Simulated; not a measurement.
# Energy of WO3 (space group No. 191) less that of WO3 (space group No. 14), by level of theory

No measured value is used here.

```tsv
level (code)	value (meV/atom)
LDA	31
PBE	39
PBE-D3(BJ)	…
PBE+U (ortho-atomic projectors)	29
HSE06	49
```

Problem. What belongs in the gaps?

Solution. 
- PBE-D3(BJ), value (meV/atom): 72

Density-functional levels without +SOC have no spin–orbit coupling. LDA, PBE, PBE-D3(BJ), PBE+U (ortho-atomic projectors): the relaxation could not lower the start's symmetry, so the cell can be a saddle point above a distorted one. PBE-D3(BJ): a distance lies near a switch of the dispersion term, which can move the cell. PBE+U (ortho-atomic projectors) takes U_eff W 6.2 eV. Values are at the level's own relaxed cell; HSE06 at the PBEsol cell. The No. 14 phase is Materials Project entry mp-19033 for HSE06 and mp-619461 for the other levels, so the HSE06 value doesn't differ from theirs by the level alone. The program's density-functional and Hartree–Fock values are scalar-relativistic unless marked +SOC, with PAW data made under PBE.
